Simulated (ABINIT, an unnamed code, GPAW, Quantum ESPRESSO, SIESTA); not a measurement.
## TiSi2 (Fddd, 6 atoms in the cell) computed with different codes at matched settings

Self-consistent single point.

```xyz
6
Lattice="0.0000 4.1459 4.2923 2.4060 0.0000 4.2923 2.4060 4.1459 0.0000" Properties=species:S:1:pos:R:3 pbc="T T T"
Ti     2.4060     4.1459     4.2923
Ti     3.6090     6.2189     6.4385
Si     2.4060     6.9438     4.2923
Si     2.4060     1.3480     4.2923
Si     1.2030     3.4210     2.1462
Si     1.2030     0.7250     2.1462
```

Shared settings, as the unnamed code writes them: kpoints.mp_grid.grid = 4 4 4; scf.occupations.method = gaussian; scf.occupations.width = 0.02 Ry. Potentials and cutoffs stand in the table.

| code | model | pressure (GPa) | largest force (eV/Å) | cutoff |
|---|---|---|---|---|
| Quantum ESPRESSO | PBE, SSSP 1.1.2 efficiency (PBE) pseudopotentials | -0.95 | 0.077 | 50 Ry |
| unnamed code | PBE, default PAW files | -1.00 | 0.078 | default |
| ABINIT | PBE, norm-conserving pseudopotentials (PseudoDojo nc-sr-05 PBE standard) | -0.99 | 0.075 | 42 Ha |
| GPAW | PBE, GPAW PAW datasets PBE (gpaw-data 1.0.1) | -0.44 | 0.076 | 800 eV |
| SIESTA | GGA PBE, numerical atomic orbitals DZP, PseudoDojo PBE standard norm-conserving potentials (rewritten from UPF to PSML) | -0.78 | 0.107 | grid 300 Ry |

On the unnamed code's run: spin polarisation is off.

The spread over the programs that give each value: pressure within 0.56 GPa; largest force within 0.032 eV/Å.

SIESTA uses small atom-centred bases, whose incompleteness enters pressures, forces and empty levels differently from a plane-wave cutoff. The unnamed code's pressure is given at a fixed set of plane waves, as the other plane-wave codes print theirs.

On the base mesh (7 7 7) the same programs gave: the unnamed code pressure -0.89 GPa; Quantum ESPRESSO pressure -0.84 GPa; ABINIT pressure -0.87 GPa; GPAW pressure -0.33 GPa; SIESTA pressure -0.68 GPa. The largest force there fell to 0.004 eV/Å in the unnamed code and 0.002 eV/Å in GPAW, so their forces in the table come almost wholly from the coarse 4 4 4 mesh, not from the structure.

The starting cell comes from a database of computed structures (which also holds hypothetical and non-ambient phases and stackings), without a prior relaxation at this level. Its lattice was rescaled by a random factor within 2.5 % of one.

Left out of this page: CP2K (on another mesh); Elk (not drawn, or without a comparable value).

Keys are those of the unnamed code.
